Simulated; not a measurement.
Results of HSE06 (plane waves, PAW) for CoF3 (P-1, No. 2; cell taken from a computed entry).

Settings: plane-wave cutoff 500 eV, 6×6×6 k mesh, gaussian smearing 0.02 eV, spin-polarised with one Co high-spin (3.21 μB) and the other low-spin (0.04 μB), 4 μB per cell in total, scalar-relativistic PAW data made under PBE.

Cell (relaxed with r²SCAN; a triclinic model, not the known rhombohedral phase, in which all Co are high-spin):

Space group P-1 (No. 2); a = 4.7952 Å, b = 4.8195 Å, c = 5.1623 Å, α = 62.84°, β = 62.52°, γ = 60.65°

```csv
atom,site,symmetry,x,y,z
Co,1a,-1,0.0000,0.0000,0.0000
Co,1h,-1,0.5000,0.5000,0.5000
F,2i,1,0.2502,0.8719,0.2608
F,2i,1,0.6085,0.2561,0.2554
F,2i,1,0.1237,0.3829,0.7513
```

Q: Give the computed band gap.

A: 
band gap: 3.28 eV (on the SCF k mesh)

Note: the magnetic order was assumed, not searched for or taken from measurement; a magnet's gap depends somewhat on the PAW data; cell and atoms aren't relaxed at this level (largest force component 0.10 eV/Å, pressure 0.3 GPa).

Static lattice: no zero-point or thermal effects.
